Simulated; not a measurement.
Take TaRu in the CsCl type structure (space group Pm-3m, No. 221; a = 3.141 Å; relaxed with 0.1 eV smearing) as the base. Axes: x, y, z lie along the cube axes.

All numbers come from PBEsol, without spin-orbit coupling.

It is then changed as follows: the cell is scaled by 0.9891 in all directions; the atoms relax in the strained cell.

### Question
Predict the stress tensor and what it implies for the stiffness.

### Answer
Stress of the strained cell less that of the base (GPa, compression positive):
```
    9.5     0.0     0.0
    0.0     9.5     0.0
    0.0     0.0     9.5
```

Then B = −ΔP/(ΔV/V₀) with ΔV/V₀ = -0.0323 gives secant stiffness values (nonlinear terms included at this strain): B ≈ 295 GPa.

As a check, the harmonic strain energy −½ V₀ Δσ:ε is 15 meV/atom; the computed energy rise is 14 meV/atom.

Whether these cells are dynamically stable was not tested. All final runs are without spin polarisation.
